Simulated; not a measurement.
Take Al in the fcc (Cu type) structure (space group Fm-3m, No. 225; a = 3.994 Å; relaxed with 0.1 eV smearing) as the base. Axes: x, y, z lie along the cube axes.

Computed with r2SCAN (plane waves to 500 eV, PAW, without spin-orbit coupling).

A first run, uniaxial strain ε_xx = +1.24 %, gives secant values C11 ≈ 130 GPa and C12 ≈ 69 GPa from its stress. A second run applies isotropic strain −1.09 %.

Problem. What does linear elasticity predict for the bulk modulus −ΔP/(ΔV/V₀) in the second run, and what does the run give?

Solution. Linear elasticity: (C11 + 2 C12)/3 = 89 GPa. The run gives 100 GPa; any difference comes from nonlinear terms at these strains and numerical noise.

No phonon test of stability was made.

The program is a quantum-chemistry and plane-wave code.
